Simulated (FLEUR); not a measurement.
## Short convergence ladders for PbI2 (P3m1, 3 atoms in the cell)

```yaml
crystal:
  lattice:
    - [2.29140, -3.96882, 0.00000]
    - [2.29140, 3.96882, 0.00000]
    - [0.00000, 0.00000, 7.01490]
  atoms:
    - { symbol: Pb, position: [0.00000, 0.00000, 0.00713] }
    - { symbol: I, position: [0.33333, 0.66667, 0.26800] }
    - { symbol: I, position: [0.66667, 0.33333, 0.73200] }
```

Base method: PBE, all-electron FLAPW (FLEUR), scalar-relativistic valence.

Base settings: Kmax = 3.8 1/bohr; GmaxXC = 13.3 1/bohr; xcFunctional = pbe; jspins = 1; l_soc = F; mode = hist; fermiSmearingEnergy = 0.00036749 Htr; mesh (inpgen div1-3) = 3 3 2; inpgen gamma flag = true; Gmax = 13.3 1/bohr.

Core times come from one kind of shared machine, to one figure; runs under 30 s give none.

**The k-point mesh**

The second cell is the first with its lattice scaled by 0.98.

Only quantities that move along the ladder and can be compared are tabulated.

| kpt_div | free energy less the last step's (meV/atom) | energy of the compressed cell less the first (meV/atom) | largest difference of a force vector from the last step's (eV/Å) | core time / last (rough) |
|---|---|---|---|---|
| 2 2 1 | 75.80 | 42.77 | 0.275 | 0.2 |
| 3 3 2 | 5.18 | 32.72 | 0.046 | 0.3 |
| 4 4 2 | 2.02 | 32.35 | 0.003 | 0.4 |
| 4 4 3 | 1.26 | 32.02 | 0.006 | 0.5 |
| 6 6 4 | 0.00 | 31.86 | 0.000 | 1 |

Coarsest kpt_div that holds the energy of the compressed cell less the first within 2 meV/atom of the last step, with all finer ones: 3 3 2, at about 0.3 of the last step's time; the step before is off by 11 meV/atom.

Coarsest kpt_div that holds the free energy within 1 meV/atom: not settled: the last two steps still differ by 1.3 meV/atom, over half the tolerance, so the ladder does not show it.

Coarsest kpt_div that holds the forces within 0.02 eV/Å of the last step, with all finer ones: 4 4 2, at about 0.4 of the last step's time; the step before is off by 0.046 eV/Å.

**The width of Fermi-Dirac smearing**

The mesh stays at the base's, so the ladder's end is converged at best in this setting alone.

Only quantities that move along the ladder and can be compared are tabulated.

| fermiSmearingEnergy | free energy less the last step's (meV/atom) | largest difference of a force vector from the last step's (eV/Å) | gap on the mesh (eV) | core time / last (rough) |
|---|---|---|---|---|
| 0.0367493 Htr | -503.55 | 0.545 | 2.421 | 1.0 |
| 0.0183747 Htr | -37.11 | 0.066 | 2.267 | 1 |
| 0.00734986 Htr | -0.12 | 0.000 | 2.234 | 0.7 |
| 0.00367493 Htr | 0.00 | 0.000 | 2.234 | 1.0 |
| 0.00073499 Htr | 0.00 | 0.000 | 2.234 | 1 |

Widest fermiSmearingEnergy that holds the free energy within 1 meV/atom of the last step, with all finer ones: 0.00734986 Htr; the step before is off by 37 meV/atom.

Widest fermiSmearingEnergy that holds the forces within 0.02 eV/Å of the last step, with all finer ones: 0.00734986 Htr; the step before is off by 0.066 eV/Å.

Widest fermiSmearingEnergy that holds the gap on the mesh within 0.05 eV of the last step, with all finer ones: 0.0183747 Htr; the step before is off by 0.19 eV.

On the base run: the starting cell has typed, rounded lattice constants, without a prior relaxation at this level. Its lattice was rescaled by up to half a per cent. One atom was moved a little off its site on purpose. Spin-orbit coupling is off. Values depend on the basis (sphere radii, cutoffs, local orbitals), which need not be converged.
